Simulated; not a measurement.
Starting structure for the (0001) surface of 4H silicon carbide, Si-terminated, SH on every top atom (bottom of the slab: 1 H on 1 bottom site).

```yaml
crystal:
  lattice:
    - [3.09409, 0.00000, 0.00000]
    - [-1.54704, 2.67956, 0.00000]
    - [0.00000, 0.00000, 28.00000]
  atoms:
    - { symbol: C, position: [0.00000, 0.00000, 0.32928] }
    - { symbol: Si, position: [0.66667, 0.33333, 0.35192] }
    - { symbol: C, position: [0.66667, 0.33333, 0.41995] }
    - { symbol: Si, position: [0.00000, 0.00000, 0.44234] }
    - { symbol: C, position: [0.00000, 0.00000, 0.51016] }
    - { symbol: Si, position: [0.33333, 0.66667, 0.53280] }
    - { symbol: C, position: [0.33333, 0.66667, 0.60083] }
    - { symbol: Si, position: [0.00000, 0.00000, 0.62322] }
    - { symbol: H, position: [0.00000, 0.00000, 0.28892] }
    - { symbol: S, position: [0.00000, 0.00000, 0.70037] }
    - { symbol: H, position: [0.42016, 0.00000, 0.71108] }
```

Method: PBE (plane waves to 420 eV, PAW).

Set-up: 11 atoms, 11.8 Å thick at the start with caps and adatoms (thin: gaps and levels are the slab's own); mesh 10x10x1; 0.025 eV smearing; dipole correction on; 2 atoms held, the rest relaxed; no symmetry held; no spin (no spin-polarised run to compare, though such a face may carry moments), no spin-orbit, no U. Held atoms (counted from 1): 1, 2.

Question: Which atoms move most when this structure relaxes, how far, and what energy is gained?

Answer: the energy falls by 0.15 eV. It is one candidate, not shown to be the stable structure of the face. Moves over a fifth of the largest (Å, atoms counted from 1):

```tsv
atom	Δx	Δy	Δz
H11	-0.05	-0.72	-0.26
```

Path of the relaxation:

| step | E − E_final (eV) |
|---|---|
| 1 | 0.146 |
| 2 | 0.104 |
| 3 | 0.093 |
| 4 | 0.090 |
| 6 | 0.038 |
| 7 | 0.001 |
| 8 | 0.000 |
| 9 | 0.000 |
